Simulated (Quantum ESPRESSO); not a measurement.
**A self-consistent single point of HfB2O5 (P2_1/c, 32 atoms in the cell) with Quantum ESPRESSO**

Method: LDA (PZ), GBRV 1.5 ultrasoft (LDA) pseudopotentials (plane waves; Quantum ESPRESSO).

Input as run:

```fortran
&CONTROL
   calculation = 'scf'
   prefix = 'run'
   outdir = './work'
   pseudo_dir = './'
   tprnfor = .true.
   tstress = .true.
/
&SYSTEM
   ibrav = 0
   nat = 32
   ntyp = 3
   ecutwfc = 40
   ecutrho = 320
   occupations = 'smearing'
   smearing = 'gauss'
   degauss = 0.0036749
/
&ELECTRONS
   conv_thr = 1.0d-10
/
ATOMIC_SPECIES
Hf   178.4900  hf_lda_v1.uspp.F.UPF
B     10.8100  b_lda_v1.4.uspp.F.UPF
O     15.9990  o_lda_v1.2.uspp.F.UPF
CELL_PARAMETERS {angstrom}
   4.372750000     0.000000000     0.000000000
   0.000000000     6.889190000     0.000000000
  -0.097291000     0.000000000     8.958792000
ATOMIC_POSITIONS {crystal}
Hf    0.000820000    0.888140000    0.670530000
Hf    0.999180000    0.111860000    0.329470000
Hf    0.999180000    0.388140000    0.829470000
Hf    0.000820000    0.611860000    0.170530000
B     0.463970000    0.586880000    0.666770000
B     0.536030000    0.413120000    0.333230000
B     0.536030000    0.086880000    0.833230000
B     0.463970000    0.913120000    0.166770000
B     0.526920000    0.728690000    0.923800000
B     0.473080000    0.271310000    0.076200000
B     0.473080000    0.228690000    0.576200000
B     0.526920000    0.771310000    0.423800000
O     0.328970000    0.105230000    0.150810000
O     0.671030000    0.894770000    0.849190000
O     0.671030000    0.605230000    0.349190000
O     0.328970000    0.394770000    0.650810000
O     0.769390000    0.596540000    0.968310000
O     0.230610000    0.403460000    0.031690000
O     0.230610000    0.096540000    0.531690000
O     0.769390000    0.903460000    0.468310000
O     0.696570000    0.154990000    0.691400000
O     0.303430000    0.845010000    0.308600000
O     0.303430000    0.654990000    0.808600000
O     0.696570000    0.345010000    0.191400000
O     0.212290000    0.090380000    0.820140000
O     0.787710000    0.909620000    0.179860000
O     0.787710000    0.590380000    0.679860000
O     0.212290000    0.409620000    0.320140000
O     0.346390000    0.722370000    0.555330000
O     0.653610000    0.277630000    0.444670000
O     0.653610000    0.222370000    0.944670000
O     0.346390000    0.777630000    0.055330000
K_POINTS {automatic}
3 2 2  0 0 0
```

The program printed (abridged):

```
     Message from routine setup:
     using ibrav=0 with symmetry is DISCOURAGED, use correct ibrav instead
     G-vector sticks info
     --------------------
     sticks:   dense  smooth     PW     G-vecs:    dense   smooth      PW
     Sum        2733    1373    383               175983    62195    9327

     bravais-lattice index     =            0
     lattice parameter (alat)  =       8.2633  a.u.
     unit-cell volume          =    1821.2471 (a.u.)^3
     number of atoms/cell      =           32
     number of atomic types    =            3
     number of electrons       =       192.00
     number of Kohn-Sham states=          115
     kinetic-energy cutoff     =      40.0000  Ry
     charge density cutoff     =     320.0000  Ry
     scf convergence threshold =      1.0E-10
     mixing beta               =       0.7000
     number of iterations used =            8  plain     mixing
     Exchange-correlation= SLA  PZ   NOGX NOGC
                           (   1   1   0   0   0   0   0)

     crystal axes: (cart. coord. in units of alat)
               a(1) = (   1.000000   0.000000   0.000000 )
               a(2) = (   0.000000   1.575482   0.000000 )
               a(3) = (  -0.022249   0.000000   2.048778 )

     reciprocal axes: (cart. coord. in units 2 pi/alat)
               b(1) = (  1.000000 -0.000000  0.010860 )
               b(2) = (  0.000000  0.634726 -0.000000 )
               b(3) = (  0.000000  0.000000  0.488096 )

     ./hf_lda_v1.uspp.F.UPF
     Pseudo is Ultrasoft + core correction, Zval = 12.0
     Using radial grid of  921 points,  8 beta functions with:
     Q(r) pseudized with  6 coefficients,  rinner =    1.200   1.200   1.200
                                                       1.200   1.200   1.200
                                                       1.200

     ./b_lda_v1.4.uspp.F.UPF
     Pseudo is Ultrasoft + core correction, Zval =  3.0
   [... lines left out ...]
        30        O      tau(  30) = (   0.6437164   0.4374011   0.9110299  )
        31        O      tau(  31) = (   0.6325917   0.3503400   1.9354187  )
        32        O      tau(  32) = (   0.3451589   1.2251423   0.1133589  )

     number of k points=     8  Gaussian smearing, width (Ry)=  0.0037
                       cart. coord. in units 2pi/alat
        k(    1) = (   0.0000000   0.0000000   0.0000000), wk =   0.1666667
        k(    2) = (   0.0000000   0.0000000  -0.2440480), wk =   0.1666667
        k(    3) = (   0.0000000  -0.3173631   0.0000000), wk =   0.1666667
        k(    4) = (   0.0000000  -0.3173631  -0.2440480), wk =   0.1666667
        k(    5) = (   0.3333333   0.0000000   0.0036199), wk =   0.3333333
        k(    6) = (   0.3333333   0.0000000  -0.2404280), wk =   0.3333333
        k(    7) = (   0.3333333  -0.3173631   0.0036199), wk =   0.3333333
        k(    8) = (   0.3333333  -0.3173631  -0.2404280), wk =   0.3333333

     Dense  grid:   175983 G-vectors     FFT dimensions: (  48,  80, 100)

     Smooth grid:    62195 G-vectors     FFT dimensions: (  36,  54,  72)

     Initial potential from superposition of free atoms

     starting charge     183.9981, renormalised to     192.0000

     negative rho (up, down):  4.592E-01 0.000E+00
     Self-consistent Calculation

     iteration #  1     ecut=    40.00 Ry     beta= 0.70
     Davidson diagonalization with overlap
     ethr =  1.00E-02,  avg # of iterations =  2.0

     negative rho (up, down):  4.561E-01 0.000E+00

     total energy              =   -1333.58763079 Ry
     estimated scf accuracy    <       3.99731874 Ry

     iteration #  2     ecut=    40.00 Ry     beta= 0.70
     Davidson diagonalization with overlap
     ethr =  2.08E-03,  avg # of iterations =  3.4

     negative rho (up, down):  4.596E-01 0.000E+00

     total energy              =   -1334.17228776 Ry
     estimated scf accuracy    <       4.26622019 Ry

     iteration #  3     ecut=    40.00 Ry     beta= 0.70
     Davidson diagonalization with overlap
     ethr =  2.08E-03,  avg # of iterations =  2.0

     negative rho (up, down):  4.652E-01 0.000E+00

     total energy              =   -1335.13467711 Ry
     estimated scf accuracy    <       0.18986928 Ry

   [... 8 blocks of this kind left out ...]

     iteration # 12     ecut=    40.00 Ry     beta= 0.70
     Davidson diagonalization with overlap
     ethr =  2.01E-11,  avg # of iterations =  2.0

     negative rho (up, down):  4.705E-01 0.000E+00

     total energy              =   -1335.18068300 Ry
     estimated scf accuracy    <          4.5E-09 Ry

     iteration # 13     ecut=    40.00 Ry     beta= 0.70
     Davidson diagonalization with overlap
     ethr =  2.35E-12,  avg # of iterations =  2.6

     negative rho (up, down):  4.705E-01 0.000E+00
     End of self-consistent calculation

          k = 0.0000 0.0000 0.0000 (  7779 PWs)   bands (ev):

   -51.7180 -51.7153 -51.7132 -51.7106 -20.5765 -20.5610 -20.5434 -20.5179
   -20.5130 -20.4913 -20.4746 -20.4333 -20.3846 -20.3334 -20.3054 -20.2960
   -11.7683 -10.9700 -10.5319 -10.5147  -9.8735  -9.7723  -9.6638  -9.0725
    -8.6901  -8.6629  -8.4617  -8.4183  -8.2430  -8.1245  -7.9402  -7.9307
    -7.8580  -7.7529  -7.7072  -7.6077  -0.4772   0.4242   0.6777   1.2591
     1.6592   1.8656   1.9531   2.0415   2.1657   2.2098   2.3858   2.6219
     3.0330   3.3179   3.3329   3.5322   3.5813   3.8085   3.9782   3.9829
     4.0770   4.4292   4.4398   4.6043   4.6277   4.9023   4.9831   5.0239
     5.3643   5.5107   5.6883   5.8844   5.9161   6.0832   6.1206   6.1336
     6.4118   6.5079   6.5142   6.7038   6.7740   6.9293   7.1076   7.1587
     7.3836   7.4987   7.5885   7.6815   7.6847   7.7432   8.0803   8.2437
     8.2745   8.2991   8.4150   8.4695   8.4908   8.6873   8.7443   8.7843
    13.3062  13.4538  13.5888  13.8336  14.9974  15.0560  15.2963  15.3332
    15.5161  15.8666  15.9819  16.0549  16.3560  16.4134  16.7307  16.8796
    16.8883  16.9168  17.4769

          k = 0.0000 0.0000-0.2440 (  7798 PWs)   bands (ev):

   -51.7170 -51.7170 -51.7116 -51.7116 -20.5704 -20.5704 -20.5338 -20.5338
   -20.4999 -20.4999 -20.4543 -20.4543 -20.3579 -20.3579 -20.2991 -20.2991
   -11.5015 -11.5015 -10.3208 -10.3208  -9.9420  -9.9420  -9.2253  -9.2253
    -8.8338  -8.8338  -8.4376  -8.4376  -8.1826  -8.1826  -7.8955  -7.8955
    -7.7498  -7.7498  -7.6964  -7.6964  -0.0432  -0.0432   0.9025   0.9025
     1.7167   1.7167   2.0223   2.0223   2.2142   2.2142   2.7404   2.7404
     2.9861   2.9861   3.2330   3.2330   3.8549   3.8549   4.0622   4.0622
     4.2121   4.2121   4.5717   4.5717   4.7671   4.7671   4.9681   4.9681
     5.4737   5.4737   5.8256   5.8256   5.8959   5.8959   6.1735   6.1735
     6.3923   6.3923   6.5649   6.5649   6.9716   6.9716   7.1866   7.1866
     7.5841   7.5841   7.6669   7.6669   7.8637   7.8637   8.0242   8.0242
     8.0416   8.0416   8.3984   8.3984   8.5208   8.5208   8.8145   8.8145
   [... lines left out ...]
     the Fermi energy is     9.3712 ev
!    total energy              =   -1335.18068300 Ry
   [... lines left out ...]

     negative rho (up, down):  4.705E-01 0.000E+00

     Forces acting on atoms (cartesian axes, Ry/au):

     atom    1 type  1   force =    -0.00031978    0.00074528   -0.00021629
     atom    2 type  1   force =     0.00031978   -0.00074528    0.00021629
     atom    3 type  1   force =     0.00031978    0.00074528    0.00021629
     atom    4 type  1   force =    -0.00031978   -0.00074528   -0.00021629
     atom    5 type  2   force =    -0.00042790    0.00156022    0.00304384
     atom    6 type  2   force =     0.00042790   -0.00156022   -0.00304384
   [... 21 lines left out ...]
     atom   28 type  3   force =     0.00080621   -0.00183665   -0.00379075
     atom   29 type  3   force =     0.00203704    0.00093508    0.00091065
     atom   30 type  3   force =    -0.00203704   -0.00093508   -0.00091065
     atom   31 type  3   force =    -0.00203704    0.00093508   -0.00091065
     atom   32 type  3   force =     0.00203704   -0.00093508    0.00091065

     Total force =     0.015092     Total SCF correction =     0.000011

     negative rho (up, down):  4.705E-01 0.000E+00
          total   stress  (Ry/bohr**3)                   (kbar)     P=      -62.12
  -0.00041666   0.00000000   0.00001251          -61.29        0.00        1.84
   0.00000000  -0.00042841   0.00000000            0.00      -63.02        0.00
   0.00001251   0.00000000  -0.00042181            1.84        0.00      -62.05

   JOB DONE.
```

The run converged in 13 iterations.

The starting cell comes from a database of computed structures (which also holds hypothetical and non-ambient phases and stackings), without a prior relaxation at this level. With a pressure of about -6 GPa the cell is away from its equilibrium volume at this level.

Cost on one core of a shared machine: roughly 5 min.
